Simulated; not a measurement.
The parent structure is NaCl in the rock salt structure (space group Fm-3m, No. 225; a = 5.6015 Å). Axes: x, y, z lie along the cube axes.

The values are results of Kohn–Sham DFT with the PBEsol functional, run with PAW and 420 eV plane waves, spin-orbit coupling left out, not measurements.

Modification: the cell is compressed by 2.50 % along z with no lateral relaxation; the atoms relax in the strained cell.

Task: Predict the stress tensor and what it implies for the stiffness.

Result: Stress of the strained cell less that of the base (GPa, compression positive):
```
   0.30    0.00    0.00
   0.00    0.30    0.00
   0.00    0.00    1.63
```

Then −Δσ_ii/ε with ε = -0.0250 gives secant stiffness values (nonlinear terms included at this strain): C33 ≈ 65 GPa, C13 ≈ 12 GPa and C23 ≈ 12 GPa.

No phonon test of stability was made.
